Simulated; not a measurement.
Functionals compared on the (101) surface of rutile TiO2 in its 1x1 cell (cut with top plane 2 O, bottom plane 2 O), outermost plane spacing 0.76 Å in the ideal cut, in the program (plane waves, PAW). The structure was relaxed with PBE; the other rows are single points on it, each with its references at the same level. Cutoff 420 eV (500 eV for r2SCAN). Ionisation potential less electron affinity is the bulk band gap; PBE's edges come from a band calculation, the others move with the bulk's levels on the slab's mesh. HSE06 used the coarser mesh 4x3x1.

Slab: 30 atoms, O20Ti10, 11.5 Å thick at the start; k 6x5x1, smearing 0.025 eV, dipole-corrected; all atoms relaxed; held to the start's symmetry, so lower structures may exist; no spin, no spin-orbit, no U. These notes are the PBE run's.

```csv
functional,surface energy (J/m²),ionisation potential (eV),electron affinity (eV),rough cost of the single point
PBE,0.98,6.46,4.60,–
LDA,1.37,6.80,5.02,around 4 core-minutes (rough)
PBEsol,1.16,6.49,4.66,around 4 core-minutes (rough)
RPBE,___,___,___,around 4 core-minutes (rough)
r2SCAN,1.27,6.77,4.59,roughly 7 core-minutes
HSE06,1.16,7.49,4.15,around 40 core-minutes (rough)
```

Task: Complete the blanks.

Result: 
- RPBE, surface energy (J/m²): 0.76
- RPBE, ionisation potential (eV): 6.32
- RPBE, electron affinity (eV): 4.42

The program is a quantum-chemistry and plane-wave code.
